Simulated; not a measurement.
The Bader charge of Se in a series of structures.

Cell A: a supercell of 72 sites of AlN (wurtzite, P6₃mc) with Se on an Al site (3 N at 2.03–2.15 Å); an odd number of electrons; spin state with PBE: parallel moments, net moment 1.0 μB a cell, k-point mesh 3×3×2.
```yaml
crystal:
  lattice:
    - [9.39063, 0.00000, 0.00000]
    - [-4.69532, 8.13253, 0.00000]
    - [0.00000, 0.00000, 10.03608]
  atoms:
    - { symbol: Al, position: [0.22080, 0.11052, 0.24932] }
    - { symbol: Al, position: [0.11006, 0.22216, 0.49963] }
    - { symbol: N, position: [0.22117, 0.11053, 0.44047] }
    - { symbol: N, position: [0.10994, 0.22040, 0.18925] }
    - { symbol: Al, position: [0.22078, 0.11085, 0.74928] }
    - { symbol: Al, position: [0.10907, 0.22058, 0.00028] }
    - { symbol: N, position: [0.22085, 0.11047, 0.93934] }
    - { symbol: N, position: [0.10998, 0.22187, 0.69066] }
    - { symbol: Al, position: [0.22030, 0.44382, 0.24754] }
    - { symbol: Al, position: [0.11004, 0.55522, 0.49962] }
    - { symbol: N, position: [0.19911, 0.43321, 0.43275] }
    - { symbol: N, position: [0.10992, 0.55686, 0.18925] }
    - { symbol: Al, position: [0.21552, 0.44141, 0.75418] }
    - { symbol: Al, position: [0.10907, 0.55581, 0.00028] }
    - { symbol: N, position: [0.21733, 0.44233, 0.94414] }
    - { symbol: N, position: [0.10997, 0.55542, 0.69065] }
    - { symbol: Al, position: [0.22081, 0.77760, 0.24932] }
    - { symbol: Al, position: [0.10998, 0.88865, 0.49908] }
    - { symbol: N, position: [0.22118, 0.77797, 0.44046] }
    - { symbol: N, position: [0.11002, 0.88867, 0.18997] }
    - { symbol: Al, position: [0.22078, 0.77724, 0.74927] }
    - { symbol: Al, position: [0.11002, 0.88867, 0.99932] }
    - { symbol: N, position: [0.22084, 0.77770, 0.93932] }
    - { symbol: N, position: [0.10977, 0.88854, 0.68967] }
    - { symbol: Al, position: [0.55470, 0.11102, 0.24997] }
    - { symbol: Al, position: [0.44184, 0.21737, 0.49940] }
    - { symbol: N, position: [0.55517, 0.11129, 0.44059] }
    - { symbol: N, position: [0.44165, 0.21870, 0.18840] }
    - { symbol: Al, position: [0.55519, 0.11124, 0.74872] }
    - { symbol: Al, position: [0.44218, 0.21910, 0.99966] }
    - { symbol: N, position: [0.55505, 0.11119, 0.93884] }
    - { symbol: N, position: [0.44377, 0.22306, 0.69014] }
    - { symbol: Al, position: [0.55517, 0.44212, 0.24047] }
    - { symbol: Se, position: [0.48931, 0.57828, 0.51080] }
    - { symbol: N, position: [0.56581, 0.43029, 0.42835] }
    - { symbol: N, position: [0.44382, 0.55558, 0.18922] }
    - { symbol: Al, position: [0.55676, 0.44182, 0.75759] }
    - { symbol: Al, position: [0.44220, 0.55476, 0.99702] }
    - { symbol: N, position: [0.55608, 0.44228, 0.94606] }
    - { symbol: N, position: [0.44157, 0.55438, 0.72151] }
    - { symbol: Al, position: [0.55519, 0.78042, 0.24045] }
    - { symbol: Al, position: [0.44188, 0.89181, 0.49936] }
    - { symbol: N, position: [0.56599, 0.80312, 0.42824] }
    - { symbol: N, position: [0.44164, 0.89030, 0.18837] }
    - { symbol: Al, position: [0.55674, 0.78219, 0.75756] }
    - { symbol: Al, position: [0.44218, 0.89039, 0.99963] }
    - { symbol: N, position: [0.55607, 0.78110, 0.94603] }
    - { symbol: N, position: [0.44378, 0.88799, 0.69012] }
    - { symbol: Al, position: [0.88902, 0.11155, 0.25052] }
    - { symbol: Al, position: [0.77818, 0.22276, 0.49886] }
    - { symbol: N, position: [0.88887, 0.11118, 0.44086] }
    - { symbol: N, position: [0.77705, 0.22217, 0.19074] }
    - { symbol: Al, position: [0.88794, 0.11138, 0.74942] }
    - { symbol: Al, position: [0.77693, 0.22213, 0.99977] }
    - { symbol: N, position: [0.88779, 0.11123, 0.93962] }
    - { symbol: N, position: [0.77696, 0.22214, 0.68978] }
    - { symbol: Al, position: [0.88901, 0.44479, 0.25052] }
    - { symbol: Al, position: [0.78088, 0.55613, 0.50010] }
    - { symbol: N, position: [0.88881, 0.44502, 0.44086] }
    - { symbol: N, position: [0.77936, 0.55663, 0.18908] }
    - { symbol: Al, position: [0.88795, 0.44388, 0.74943] }
    - { symbol: Al, position: [0.77929, 0.55616, 0.00012] }
    - { symbol: N, position: [0.88778, 0.44388, 0.93964] }
    - { symbol: N, position: [0.77575, 0.55440, 0.69103] }
    - { symbol: Al, position: [0.88832, 0.77783, 0.24894] }
    - { symbol: Al, position: [0.78089, 0.89213, 0.50007] }
    - { symbol: N, position: [0.88823, 0.77779, 0.43982] }
    - { symbol: N, position: [0.77939, 0.89008, 0.18904] }
    - { symbol: Al, position: [0.88744, 0.77737, 0.74933] }
    - { symbol: Al, position: [0.77929, 0.89045, 0.00009] }
    - { symbol: N, position: [0.88802, 0.77767, 0.93945] }
    - { symbol: N, position: [0.77575, 0.88866, 0.69102] }
```

Cell B: a supercell of 72 sites of AlN (wurtzite, P6₃mc) with Se on a N site (4 Al at 2.29–2.35 Å); an odd number of electrons; spin state with PBE: net moment 1.0 μB a cell, k-point mesh 3×3×2.
```yaml
crystal:
  lattice:
    - [9.39063, 0.00000, 0.00000]
    - [-4.69532, 8.13253, 0.00000]
    - [0.00000, 0.00000, 10.03608]
  atoms:
    - { symbol: Al, position: [0.22091, 0.10916, 0.25095] }
    - { symbol: Al, position: [0.10956, 0.22178, 0.49986] }
    - { symbol: N, position: [0.21507, 0.10306, 0.44216] }
    - { symbol: N, position: [0.11067, 0.22234, 0.19357] }
    - { symbol: Al, position: [0.21824, 0.11057, 0.75366] }
    - { symbol: Al, position: [0.10948, 0.22174, 0.00298] }
    - { symbol: N, position: [0.21885, 0.11079, 0.94193] }
    - { symbol: N, position: [0.11070, 0.22235, 0.69064] }
    - { symbol: Al, position: [0.22091, 0.44573, 0.25098] }
    - { symbol: Al, position: [0.10534, 0.56196, 0.50237] }
    - { symbol: N, position: [0.21505, 0.44600, 0.44215] }
    - { symbol: N, position: [0.11086, 0.55618, 0.18964] }
    - { symbol: Al, position: [0.21825, 0.44166, 0.75367] }
    - { symbol: Al, position: [0.11105, 0.55585, 0.00052] }
    - { symbol: N, position: [0.21885, 0.44204, 0.94193] }
    - { symbol: N, position: [0.11309, 0.55491, 0.69435] }
    - { symbol: Al, position: [0.22329, 0.77864, 0.24777] }
    - { symbol: Al, position: [0.10534, 0.87739, 0.50235] }
    - { symbol: N, position: [0.23003, 0.78200, 0.43615] }
    - { symbol: N, position: [0.11087, 0.88868, 0.18964] }
    - { symbol: Al, position: [0.22120, 0.77759, 0.75064] }
    - { symbol: Al, position: [0.11105, 0.88920, 0.00050] }
    - { symbol: N, position: [0.22226, 0.77813, 0.94108] }
    - { symbol: N, position: [0.11309, 0.89216, 0.69436] }
    - { symbol: Al, position: [0.55458, 0.11076, 0.24867] }
    - { symbol: Al, position: [0.42379, 0.18476, 0.51252] }
    - { symbol: N, position: [0.55488, 0.10730, 0.44022] }
    - { symbol: N, position: [0.44047, 0.21614, 0.18338] }
    - { symbol: Al, position: [0.55720, 0.10974, 0.75162] }
    - { symbol: Al, position: [0.44040, 0.21579, 0.99432] }
    - { symbol: N, position: [0.55639, 0.10997, 0.93972] }
    - { symbol: N, position: [0.44147, 0.21801, 0.69805] }
    - { symbol: Al, position: [0.55532, 0.44466, 0.20446] }
    - { symbol: Al, position: [0.42377, 0.57304, 0.51254] }
    - { symbol: Se, position: [0.56588, 0.44996, 0.43774] }
    - { symbol: N, position: [0.44048, 0.55834, 0.18339] }
    - { symbol: Al, position: [0.55418, 0.44409, 0.75070] }
    - { symbol: Al, position: [0.44040, 0.55861, 0.99434] }
    - { symbol: N, position: [0.55341, 0.44370, 0.94535] }
    - { symbol: N, position: [0.44146, 0.55745, 0.69806] }
    - { symbol: Al, position: [0.55457, 0.77781, 0.24868] }
    - { symbol: Al, position: [0.44579, 0.88990, 0.49869] }
    - { symbol: N, position: [0.55487, 0.78157, 0.44022] }
    - { symbol: N, position: [0.44513, 0.88956, 0.18887] }
    - { symbol: Al, position: [0.55721, 0.78147, 0.75163] }
    - { symbol: Al, position: [0.44422, 0.88911, 0.00007] }
    - { symbol: N, position: [0.55639, 0.78042, 0.93971] }
    - { symbol: N, position: [0.44393, 0.88897, 0.68979] }
    - { symbol: Al, position: [0.88752, 0.11077, 0.25131] }
    - { symbol: Al, position: [0.77737, 0.22203, 0.49879] }
    - { symbol: N, position: [0.88753, 0.11075, 0.44129] }
    - { symbol: N, position: [0.77618, 0.22079, 0.18952] }
    - { symbol: Al, position: [0.88875, 0.11137, 0.74924] }
    - { symbol: Al, position: [0.77760, 0.22114, 0.00022] }
    - { symbol: N, position: [0.88895, 0.11147, 0.94012] }
    - { symbol: N, position: [0.77765, 0.22268, 0.69002] }
    - { symbol: Al, position: [0.88779, 0.44378, 0.24669] }
    - { symbol: Al, position: [0.83782, 0.58591, 0.51835] }
    - { symbol: N, position: [0.88943, 0.43727, 0.43436] }
    - { symbol: N, position: [0.78292, 0.55845, 0.17991] }
    - { symbol: Al, position: [0.89123, 0.44362, 0.75261] }
    - { symbol: Al, position: [0.78311, 0.55855, 0.99128] }
    - { symbol: N, position: [0.89003, 0.44229, 0.94086] }
    - { symbol: N, position: [0.77863, 0.55631, 0.70310] }
    - { symbol: Al, position: [0.88778, 0.77800, 0.24669] }
    - { symbol: Al, position: [0.77736, 0.88932, 0.49877] }
    - { symbol: N, position: [0.88944, 0.78613, 0.43437] }
    - { symbol: N, position: [0.77617, 0.88937, 0.18953] }
    - { symbol: Al, position: [0.89121, 0.78160, 0.75260] }
    - { symbol: Al, position: [0.77760, 0.89044, 0.00023] }
    - { symbol: N, position: [0.89003, 0.78173, 0.94086] }
    - { symbol: N, position: [0.77765, 0.88896, 0.69001] }
```

Cell C: a supercell of 72 sites of AlN (wurtzite, P6₃mc) with one empty N site amid 4 Al; N off the lattice sites (3 Al at 1.81–1.99 Å and 1 Se at 1.86 Å); Se off the lattice sites (2 N at 1.86–2.26 Å and 3 Al at 2.14–2.38 Å); the closest two of these centres are 0.9 Å apart, the farthest 1.9 Å; spin state with PBE: no moments, k-point mesh 3×3×2.
```xyz
73
Lattice="9.3906 0.0000 0.0000 -4.6953 8.1325 0.0000 0.0000 0.0000 10.0361" Properties=species:S:1:pos:R:3 pbc="T T T"
Al     1.5428     0.8787     2.4784
Al    -0.0038     1.8025     5.0310
N      1.5378     0.8905     4.3808
N     -0.0043     1.8101     1.9038
Al     1.5703     0.8891     7.5228
Al     0.0204     1.7788    10.0283
N      1.5587     0.7162     9.4311
N      0.0046     1.8152     6.9436
Al    -0.0714     3.5847     2.5684
Al    -1.5878     4.5195     5.0179
N     -0.0325     3.6019     4.4424
N     -1.6030     4.5249     1.9349
Al     0.0222     3.6446     7.5017
Al    -1.6810     4.5348    10.0681
N     -0.2215     3.6494     9.4747
N     -1.5637     4.5216     6.9099
Al    -1.5942     6.3240     2.5266
Al    -3.1497     7.2256     5.0020
N     -1.5762     6.3290     4.4216
N     -3.1578     7.1944     1.9043
Al    -1.5799     6.3195     7.5067
Al    -3.1798     7.1309    10.0315
N     -1.5833     6.3037     9.4393
N     -3.1432     7.2196     6.9047
Al     4.7026     0.8976     2.5022
Al     3.1127     1.7757     4.9427
N      4.7005     0.8960     4.3934
N      3.1304     1.7779     1.9036
Al     4.6893     0.9124     7.5093
Al     3.2189     1.5915    10.0482
N      4.7695     0.8124     9.4114
N      3.1249     1.7410     6.8190
Al     3.0800     3.6048     2.4681
Al     1.5446     4.5455     4.9433
N      3.1179     3.6075     4.3815
N      1.4697     4.5909     2.0811
Al     3.2385     3.5766     7.2639
Al     1.0118     4.9272    10.3646
N      3.8565     3.2245     9.0989
N      1.5888     4.5661     6.8101
Al     1.5523     6.4100     2.5924
Al    -0.0230     7.2409     5.0370
N      1.5545     6.3819     4.4478
N     -0.0285     7.2121     1.8981
Al     1.5561     6.3230     7.4988
Al    -0.0562     7.2639    10.0153
N      1.5004     6.4220     9.4324
N     -0.0164     7.2289     6.9307
Al     7.8222     0.9072     2.4985
Al     6.2542     1.8084     5.0097
N      7.8222     0.9122     4.4145
N      6.2542     1.7979     1.8884
Al     7.8297     0.9136     7.5311
Al     6.2776     1.7952    10.0038
N      7.8452     0.8856     9.4365
N      6.2599     1.8106     6.9211
Al     6.2254     3.5947     2.4925
Al     4.7024     4.5333     4.9314
N      6.2547     3.6050     4.3836
N      4.6494     4.5025     1.8815
Al     6.2606     3.6197     7.5132
Al     4.7797     4.4826    10.0149
N      6.3161     3.5958     9.4210
N      4.7588     4.5598     6.8027
Al     4.6604     6.3196     2.4874
Al     3.1285     7.2477     5.0309
N      4.6712     6.3404     4.3820
N      3.1076     7.2339     1.8999
Al     4.6891     6.3164     7.4940
Al     3.1086     7.2202    10.0203
N      4.6420     6.2570     9.4183
N      3.1287     7.2417     6.9382
Se     2.0118     3.3713     9.2904
```

All numbers come from an electronic-structure code, plane waves with PAW, the program's default PAW set, cutoff 420 eV. The structures are at rest with PBE, within the held lattices. Neutral cells; Fermi-Dirac smearing of at most 0.05 eV in the solids, energies taken to zero width. Larger cells are relaxed from a start prepared with the learned potential CHGNet, on a coarser mesh till forces fall under 0.03 eV/Å, which some starts already meet. The structures are the rest points that the relaxations reached, not proven lowest. Spin states are those reached from the starting moments, not proven ground states. Values are for these cell sizes. A dispersion term ran beside these levels; it doesn't touch the electrons. Electrons of density maxima off the nuclei are shared among the atoms. Mean over the atoms, with the range where they differ; positive means electrons lost.

What does PBE give for the Bader charge of Se of each cell (e)?


```json
[
 {"system": "A", "PBE": "0.76"},
 {"system": "B", "PBE": "-1.64"},
 {"system": "C", "PBE": "-0.71"}
]
```

With PBE the value is lowest for B and highest for A.
